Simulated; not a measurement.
By hand: formation energy of BeSe (zinc blende, F-43m) from the elements

This concerns the formation energy of BeSe (zinc blende, F-43m) from the elements. Reaction: Se (P3₁21) + Be (hcp) → BeSe (zinc blende). Negative: the products are lower in energy. The value is per atom of the solid.

BeSe (zinc blende, F-43m), 2 atoms in the cell. Conventional cell: a = b = c = 5.108 Å, α = β = γ = 90.00°.

Method: PAW, neutral cells at 0 K with nuclei at rest, on structures from PBE+D3(BJ). The program runs with its default PAW set. Other levels take these structures. The lattices are those relaxed with PBE+D3(BJ), so at other levels the solids can be strained, which adds to the spread. A dispersion term (D3(BJ), or D4 for r2SCAN) was computed beside these levels and is taken off wherever the name lacks it.

Total energies of the cells in eV, at zero smearing width. They compare only within one column; the weights balance every element.

```json
[
 {"cell": "BeSe (zinc blende)", "atoms": "2", "weight": "+3", "PBE": "-5563.42392", "LDA": "-5473.13438"},
 {"cell": "Se (P3₁21)", "atoms": "3", "weight": "−1", "PBE": "-16407.14960", "LDA": "-16149.75143"},
 {"cell": "Be (hcp)", "atoms": "2", "weight": "−3/2", "PBE": "-185.50520", "LDA": "-176.46906"}
]
```

PBE: 3 × (-5563.42392) − (-16407.14960) − 3/2 × (-185.50520) = -4.864 eV; dividing by 6 atoms gives -0.81 eV/atom.

LDA: 3 × (-5473.13438) − (-16149.75143) − 3/2 × (-176.46906) = -4.948 eV; dividing by 6 atoms gives -0.82 eV/atom.

What follows from the PBE value: A formula unit of BeSe has 2 atoms, so it forms with -0.8107 × 2 = -1.621 eV, or -156.4 kJ/mol at 96.485 kJ/mol per eV.
